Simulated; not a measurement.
Base system: Ge in the diamond structure (space group Fd-3m, No. 227).

```
CELL_PARAMETERS angstrom
      0.00000     2.88111     2.88111
      2.88111     0.00000     2.88111
      2.88111     2.88111     0.00000
ATOMIC_POSITIONS crystal
  Ge 0.50000 0.50000 0.50000
  Ge 0.75000 0.75000 0.75000
```

Level of theory: PBE, no SOC, earlier PAW set.

Base values:

- Volume per atom = 23.92 Å³

The change: a hydrostatic pressure of 45 GPa.

### Question
How does this affect the valley order?

### Answer
The valley order (the lowest conduction-band minima on the path, energy above the VBM) comes out as a point along ⟨100⟩, about 0.81 of the way from Γ to X, 0.02 eV; L along ⟨111⟩ 1.19 eV. Without load, PBE gives Ge no gap, the bands touching at Γ, whereas real Ge is a semiconductor with its lowest valley at L.

### Question
Predict the new volume per atom.

### Answer
The volume per atom shrinks by 6.922 Å³, from 23.92 Å³ to 16.99 Å³.

Load acts through the strain it causes; cell and atoms are relaxed under it. Whether these cells are dynamically stable was not tested. Measured, Ge leaves this structure (for the β-tin structure) near 10.6 GPa (room temperature; as listed in arXiv:1906.07825).
